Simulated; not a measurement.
Consider this model of amorphous indium oxide (In₂₄O₃₅). The frame is taken from the quench, at a set temperature of 300 K (mean kinetic temperature of the stretch 316 K), run with the CHGNet potential and a short-range wall. O atoms were pushed apart under 1.9 Å during the dynamics, to hinder bonds among them. The volume is set by the preparation, not predicted. It is a model cell: composition and starting density were chosen by hand, and all elements were melted together. Formal charges leave 2 electrons over. The stretch lasted under a few ps.

```xyz
59
Lattice="9.7094 0.0000 0.0000 0.0000 9.7094 0.0000 0.0000 0.0000 9.7094" Properties=species:S:1:pos:R:3 pbc="T T T"
In     2.6870     2.7392     8.6240
In     3.4572     1.2691     2.4677
In     8.6692     5.6216     3.2984
In     0.4500     7.4236     6.1776
In     3.4449     5.9244     6.5289
In     7.0538     4.3606     0.1829
In     9.5990     1.8774     0.6707
In     9.6203     3.7801     6.8837
In     0.9538     5.5623     9.6510
In     5.1907     4.9280     3.1347
In     1.9593     0.5644     5.8254
In     7.2808     1.8596     3.0741
In     4.7591     8.8946     7.1493
In     1.8077     3.8743     3.7938
In     5.9978     8.4254     3.1568
In     0.1354     9.5587     3.3306
In     7.5031     9.6465     5.8882
In     4.7933     7.1628     0.3340
In     6.8642     6.0355     6.3454
In     8.4022     7.9092     9.2734
In     5.8192     0.9316     9.6994
In     1.8613     9.0629     9.3394
In     5.9980     2.7687     6.7705
In     2.2131     6.9756     2.8695
O      3.7724     3.3884     3.1940
O      2.2422     1.4383     0.7024
O      6.5239     8.4857     0.4102
O      2.3682     5.8562     4.6709
O      5.6107     8.9018     5.2586
O      2.2585     4.9343     8.0742
O      5.3968     0.8235     2.2640
O      5.4456     5.3548     1.0523
O      7.0149     6.5018     4.0439
O      0.2560     7.4702     3.5581
O      5.0535     6.8248     7.7475
O      4.8648     2.6201     8.6371
O      5.1641     4.8281     5.6152
O      7.4410     4.1508     7.6270
O      7.7069     9.5240     3.4988
O      8.5736     5.9154     0.3817
O      0.3706     3.4920     9.0665
O      9.7031     9.5342     5.6107
O      9.5433     9.4227     0.5078
O      7.1694     3.9966     2.7649
O      4.0313     9.1459     9.1330
O      2.2993     7.0083     0.7563
O      1.3848     2.7638     5.6316
O      7.9499     7.8225     6.9785
O      4.4033     7.2314     2.5323
O      7.0482     1.8853     5.2133
O      1.9487     1.0832     7.8604
O      9.6927     1.9882     2.7628
O      9.0350     5.5129     5.8192
O      2.8080     8.1884     6.3922
O      7.4025     2.2483     0.5034
O      0.7128     4.8681     2.2940
O      0.6271     7.5009     8.3083
O      6.1876     0.6631     7.5029
O      2.3188     9.6300     3.6629
```

Computed with PBE, scalar-relativistic without spin-orbit coupling (plane waves to 420 eV, PAW). Sampling: the zone centre alone; Fermi-Dirac width 0.02 eV; no spin polarisation.

What static pressure (without the ions' kinetic part) does the frame have on this sampling and cutoff?

-4.16 GPa

Give the DFT forces beside those of the CHGNet potential, and the mean absolute difference of the components.


```tsv
atom	Fx	Fy	Fz	Fx CHGNet	Fy CHGNet	Fz CHGNet
In1	0.85	1.69	0.93	0.79	1.27	0.57
In2	-1.30	0.93	0.05	-1.12	0.75	-0.01
In3	0.50	-0.28	-0.43	0.40	-0.20	-0.28
In4	-0.53	-0.06	-0.25	-0.39	0.03	-0.18
In5	0.43	0.23	0.21	0.21	0.28	0.08
In6	0.40	-0.31	0.02	0.33	-0.12	-0.03
In7	0.20	-0.06	-0.09	0.18	-0.22	-0.14
In8	0.02	0.04	0.40	-0.11	-0.03	0.25
In9	-0.27	0.25	0.33	-0.31	0.21	0.19
In10	1.34	0.72	0.79	1.02	0.59	0.64
In11	0.06	0.05	0.08	0.22	0.01	0.13
In12	0.15	1.34	-0.15	0.19	1.01	-0.02
In13	-1.07	-1.12	-0.35	-0.86	-0.64	-0.41
In14	-0.27	-0.28	0.75	-0.19	-0.16	0.58
In15	-0.16	-0.46	0.89	-0.05	-0.37	0.75
In16	-0.32	0.31	-0.31	-0.14	0.32	-0.33
In17	0.18	-0.34	-0.31	0.21	-0.25	-0.19
In18	-0.69	0.76	-0.88	-0.51	0.74	-0.77
In19	-0.03	0.28	-0.34	0.00	0.26	-0.31
In20	-0.79	-0.11	-0.53	-0.52	-0.07	-0.54
In21	-0.24	-1.06	-0.33	-0.31	-0.87	-0.44
In22	0.24	0.06	-0.33	0.18	0.20	-0.30
In23	-0.30	0.58	0.27	-0.35	0.29	0.13
In24	0.28	0.45	0.26	0.18	0.27	0.22
O25	-0.89	-1.03	-0.24	-0.62	-0.75	-0.25
O26	0.01	0.30	0.63	-0.02	0.14	0.63
O27	0.25	0.20	0.31	0.07	0.23	0.31
O28	-0.07	-0.77	0.11	-0.01	-0.69	0.02
O29	-0.06	-0.34	-0.76	0.04	-0.36	-0.77
O30	0.80	-0.80	-0.93	0.62	-0.64	-0.70
O31	1.00	-0.25	-0.50	0.76	-0.19	-0.33
O32	0.21	-0.86	-0.75	0.14	-0.78	-0.56
O33	-1.48	0.56	0.00	-1.13	0.31	0.02
O34	0.25	-0.17	0.08	0.10	-0.25	0.10
O35	0.24	-0.47	-0.07	0.19	-0.66	-0.02
O36	-0.89	0.68	-0.03	-0.50	0.58	0.10
O37	0.12	-0.47	0.19	0.18	-0.32	0.20
O38	-0.15	0.01	0.09	-0.17	0.11	0.13
O39	0.79	0.34	-0.18	0.54	0.31	-0.19
O40	-0.26	0.12	0.03	-0.11	-0.02	0.03
O41	0.11	-0.62	-0.39	0.06	-0.31	-0.34
O42	0.11	-0.25	-0.25	0.25	-0.23	-0.32
O43	0.79	0.61	0.34	0.61	0.42	0.35
O44	-0.06	-0.22	-0.01	-0.06	-0.13	-0.02
O45	-0.16	-0.24	0.90	-0.12	-0.22	0.91
O46	0.27	0.53	0.06	0.28	0.42	0.07
O47	-0.14	0.39	-0.34	-0.24	0.39	-0.26
O48	-0.12	-0.28	0.44	-0.15	-0.32	0.38
O49	-0.30	-0.12	0.44	-0.19	-0.08	0.41
O50	0.32	0.97	-0.14	0.17	0.88	-0.26
O51	-0.67	-1.85	-1.31	-0.70	-1.40	-0.84
O52	-0.62	-0.84	0.38	-0.49	-0.59	0.31
O53	0.71	-0.06	-0.55	0.56	-0.07	-0.38
O54	-0.87	0.18	-0.08	-0.72	0.03	-0.06
O55	0.63	-0.03	0.44	0.54	0.01	0.36
O56	0.41	0.37	0.29	0.24	0.32	0.22
O57	0.25	-0.11	0.26	0.25	-0.12	0.29
O58	0.87	0.35	0.71	0.65	0.36	0.73
O59	-0.07	0.52	0.13	-0.04	0.36	0.13
```
(forces in eV/Å)
Mean absolute difference 0.110 eV/Å against an r.m.s. DFT component of 0.55 eV/Å.
